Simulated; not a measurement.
# KNbO3 with two functionals, isotropic strain −2.81 %

Base system: KNbO3 (space group P4mm, No. 99; a = 3.993 Å, c = 4.223 Å).

(Cell as relaxed with PBE.)

Levels (PAW): PBE (420 eV, no spin-orbit coupling); r2SCAN (500 eV, without spin-orbit coupling).

Each level relaxes its own structure.

```
base                      PBE    r2SCAN
-------------------  --------  --------
volume per atom      13.46 Å³  12.98 Å³
lattice parameter a   3.993 Å   3.975 Å
```

One thing is altered: the cell is scaled by 0.9719 in all directions, atoms relaxed at fixed cell.

```json
[
 {"quantity": "energy relative to the base (free energy F)", "PBE": "+43 meV/atom", "r2SCAN": "[?]"},
 {"quantity": "pressure (mean of the normal stresses, compression positive)", "PBE": "13.63 GPa", "r2SCAN": "[?]"},
 {"quantity": "largest internal atomic displacement", "PBE": "0.057 Å", "r2SCAN": "[?]"}
]
```

**Question.** What does r2SCAN give?

**Answer.** 
- energy relative to the base (free energy F), r2SCAN: +50 meV/atom
- pressure (mean of the normal stresses, compression positive), r2SCAN: 16.70 GPa
- largest internal atomic displacement, r2SCAN: 0.049 Å

PBE's energy relative to the base lies 7.6 meV/atom below r2SCAN's; PBE's pressure lies 3.07 GPa below r2SCAN's; PBE's largest internal atomic displacement lies 0.008 Å above r2SCAN's. Neither level is exact; r2SCAN is the comparison here, not a measurement.

Stability against distortions was not tested. This is not the structure that KNbO3 has at room temperature and ambient pressure.
